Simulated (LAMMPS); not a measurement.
Atomistic model of a symmetric tilt boundary about [111] in BN (zinc blende), boundary plane (4-51) of one grain on (5-4-1) of the other.

Computed with classical force field (static), pair style extep, file BN.extep, run in LAMMPS.

boundary energy (lowest found): 6.41 J/m²
excess volume: 0.24 Å
Σ: 21
rotation about the axis: 21.79 °
disorientation (full cubic symmetry): 21.79 °
largest excess energy of an atom: 2.3 eV
lattice constant at 0 K: 3.557 Å
cost: about 17 core-minutes (a rough figure)

Potential: file BN.extep of the LAMMPS distribution; its header cites Los et al. Phys. Rev. B 96, 184108 (2017). It was developed for hexagonal BN, so a boundary in zinc-blende BN lies outside its main domain, and the boundary energy is this model's value, not a tested prediction.

Caution: the lowest energy was reached by 1 of 23 starts, so a lower structure may have been missed. Caution: in zinc blende a boundary also has a polarity, which the axes of the two grains fix.
